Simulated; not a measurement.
# What O on a S site does to PbS

Take an 8-atom supercell of PbS in the rock salt structure (space group Fm-3m, No. 225; a = 6.009 Å) at its relaxed geometry as the base.

It is then changed as follows: one S atom is replaced by O, atoms relaxed at fixed cell, starting from a slightly rattled geometry.

Method: PBE, without spin-orbit coupling. k-mesh 4×4×4 (Γ-centred); smearing 0.01 eV (Fermi–Dirac).

```json
[
 {"quantity": "pressure", "base": "0.1 GPa", "changed": "0.5 GPa", "shift": "+0.4 GPa"},
 {"quantity": "largest displacement of a host atom from its site in the perfect cell", "base": "–", "changed": "0.56 Å", "shift": "–"},
 {"quantity": "shift of the substituted atom off its lattice site", "base": "–", "changed": "0.87 Å", "shift": "–"}
]
```

In so small a cell the defect repeats every few ångströms: this is an ordered compound, not a dilute defect. The starting moment on O died away, as expected where O replaces isovalent S: the cell is non-magnetic. The defect cell is spin-polarised and ends with 0.0 μB.
